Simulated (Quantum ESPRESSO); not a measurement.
Output of a Quantum ESPRESSO run (abridged):

```
     Message from routine setup:
     using ibrav=0 with symmetry is DISCOURAGED, use correct ibrav instead
     G-vector sticks info
     --------------------
     sticks:   dense  smooth     PW     G-vecs:    dense   smooth      PW
     Sum        1345     673    199                32311    11311    1917

     bravais-lattice index     =            0
     lattice parameter (alat)  =       7.7777  a.u.
     unit-cell volume          =     332.6908 (a.u.)^3
     number of atoms/cell      =            3
     number of atomic types    =            2
     number of electrons       =        24.00
     number of Kohn-Sham states=           16
     kinetic-energy cutoff     =      40.0000  Ry
     charge density cutoff     =     320.0000  Ry
     scf convergence threshold =      1.0E-10
     mixing beta               =       0.7000
     number of iterations used =            8  plain     mixing
     Exchange-correlation=  SLA  PW   PBX  PBC
                           (   1   4   3   4   0   0   0)

     crystal axes: (cart. coord. in units of alat)
               a(1) = (   0.000000   0.707107   0.707107 )
               a(2) = (   0.707107   0.000000   0.707107 )
               a(3) = (   0.707107   0.707107   0.000000 )

     reciprocal axes: (cart. coord. in units 2 pi/alat)
               b(1) = ( -0.707107  0.707107  0.707107 )
               b(2) = (  0.707107 -0.707107  0.707107 )
               b(3) = (  0.707107  0.707107 -0.707107 )

     ./Sr_pbe_v1.uspp.F.UPF
     Pseudo is Ultrasoft + core correction, Zval = 10.0
     Using radial grid of  883 points,  6 beta functions with:
     Q(r) pseudized with  6 coefficients,  rinner =    1.400   1.400   1.400
                                                       1.400   1.400

     ./f_pbe_v1.4.uspp.F.UPF
     Pseudo is Ultrasoft, Zval =  7.0
     Using radial grid of  799 points,  4 beta functions with:
     Q(r) pseudized with  8 coefficients,  rinner =    0.950   0.950   0.950

     atomic species   valence    mass     pseudopotential
     Sr               10.00    87.62000     Sr( 1.00)
     F                 7.00    18.99840     F ( 1.00)

     48 Sym. Ops., with inversion, found

   Cartesian axes

     site n.     atom                  positions (alat units)
         1        Sr     tau(   1) = (   0.0000000   0.0000000   0.0000000  )
         2        F      tau(   2) = (   1.0606602   1.0606602   1.0606602  )
         3        F      tau(   3) = (   0.3535534   0.3535534   0.3535534  )

     number of k points=    20
                       cart. coord. in units 2pi/alat
        k(    1) = (   0.0000000   0.0000000   0.0000000), wk =   0.0058309
        k(    2) = (   0.1010153   0.1010153  -0.1010153), wk =   0.0466472
        k(    3) = (   0.2020305   0.2020305  -0.2020305), wk =   0.0466472
   [... 17 lines left out ...]

     Dense  grid:    32311 G-vectors     FFT dimensions: (  45,  45,  45)

     Smooth grid:    11311 G-vectors     FFT dimensions: (  32,  32,  32)

     Initial potential from superposition of free atoms

     starting charge      23.9663, renormalised to      24.0000

     negative rho (up, down):  6.233E-02 0.000E+00

     Self-consistent Calculation

     iteration #  1     ecut=    40.00 Ry     beta= 0.70
     Davidson diagonalization with overlap
     ethr =  1.00E-02,  avg # of iterations =  2.0

     negative rho (up, down):  6.362E-02 0.000E+00

     total energy              =    -167.71312016 Ry
     estimated scf accuracy    <       0.47759020 Ry

     iteration #  2     ecut=    40.00 Ry     beta= 0.70
     Davidson diagonalization with overlap
     ethr =  1.99E-03,  avg # of iterations =  3.1

     negative rho (up, down):  6.450E-02 0.000E+00

     total energy              =    -167.81660049 Ry
     estimated scf accuracy    <       0.56216048 Ry

     iteration #  3     ecut=    40.00 Ry     beta= 0.70
     Davidson diagonalization with overlap
     ethr =  1.99E-03,  avg # of iterations =  2.0

     negative rho (up, down):  6.571E-02 0.000E+00

     total energy              =    -167.92974402 Ry
     estimated scf accuracy    <       0.00292377 Ry

   [... 7 blocks of this kind left out ...]

     iteration # 11     ecut=    40.00 Ry     beta= 0.70
     Davidson diagonalization with overlap
     ethr =  6.40E-13,  avg # of iterations =  2.5

     negative rho (up, down):  6.549E-02 0.000E+00

     total energy              =    -167.93123983 Ry
     estimated scf accuracy    <          1.9E-10 Ry

     iteration # 12     ecut=    40.00 Ry     beta= 0.70
     Davidson diagonalization with overlap
     ethr =  6.40E-13,  avg # of iterations =  2.0

     negative rho (up, down):  6.549E-02 0.000E+00

     End of self-consistent calculation

          k = 0.0000 0.0000 0.0000 (  1411 PWs)   bands (ev):

   -27.0609 -16.2805 -15.8835  -8.9678  -8.9678  -8.9678   1.4177   1.4177
     1.4177   2.9801   2.9801   2.9801   9.9631  13.1568  13.1568  15.5614

          k = 0.1010 0.1010-0.1010 (  1423 PWs)   bands (ev):

   -27.0506 -16.2999 -15.9143  -8.9828  -8.9828  -8.9515   1.5024   1.5024
     1.5947   2.7958   2.9213   2.9213  10.4514  13.1642  13.1642  15.3310

   [... 18 blocks of this kind left out ...]

     highest occupied, lowest unoccupied level (ev):     3.0608    9.9631

!    total energy              =    -167.93123983 Ry
     estimated scf accuracy    <          8.4E-12 Ry

     The total energy is the sum of the following terms:
     one-electron contribution =     -62.19230942 Ry
     hartree contribution      =      44.13959879 Ry
     xc contribution           =     -37.22288380 Ry
     ewald contribution        =    -112.65564541 Ry

     convergence has been achieved in  12 iterations

     negative rho (up, down):  6.549E-02 0.000E+00

     Forces acting on atoms (cartesian axes, Ry/au):

     atom    1 type  1   force =     0.00000000    0.00000000    0.00000000
   [... zero for the other atoms too ...]

     Total force =     0.000000     Total SCF correction =     0.000000

     negative rho (up, down):  6.549E-02 0.000E+00
          total   stress  (Ry/bohr**3)                   (kbar)     P=        9.22
   0.00006266  -0.00000000  -0.00000000            9.22       -0.00       -0.00
  -0.00000000   0.00006266  -0.00000000           -0.00        9.22       -0.00
  -0.00000000  -0.00000000   0.00006266           -0.00       -0.00        9.22

   JOB DONE.
```

### Question
Reconstruct the input of this run.

### Answer
Other spellings and defaults could give the same log, and not every line can be read from it. The input that was run (DFT, PBE, plane waves, SSSP 1.1.2 efficiency (PBE) pseudopotentials):

```fortran
&CONTROL
 calculation = 'scf'
 outdir = './tmp'
 pseudo_dir = './'
 tprnfor = .true.
 tstress = .true.
/
&SYSTEM
 ibrav = 0
 celldm(1) = 7.7777131634
 nat = 3
 ntyp = 2
 ecutwfc = 40
 ecutrho = 320
 occupations = 'fixed'
 nbnd = 16
/
&ELECTRONS
 conv_thr = 1.0d-10
 mixing_beta = 0.7
/
ATOMIC_SPECIES
Sr    87.6200  Sr_pbe_v1.uspp.F.UPF
F     18.9984  f_pbe_v1.4.uspp.F.UPF
ATOMIC_POSITIONS {alat}
Sr    0.0000000000    0.0000000000    0.0000000000
F     1.0606601718    1.0606601718    1.0606601718
F     0.3535533906    0.3535533906    0.3535533906
K_POINTS {automatic}
7 7 7  0 0 0
CELL_PARAMETERS {alat}
   0.0000000000     0.7071067812     0.7071067812
   0.7071067812     0.0000000000     0.7071067812
   0.7071067812     0.7071067812     0.0000000000
```

The starting cell comes from a database of computed structures (which also holds hypothetical and non-ambient phases and stackings), without a prior relaxation at this level. Its lattice was rescaled by a random factor within 2.5 % of one.
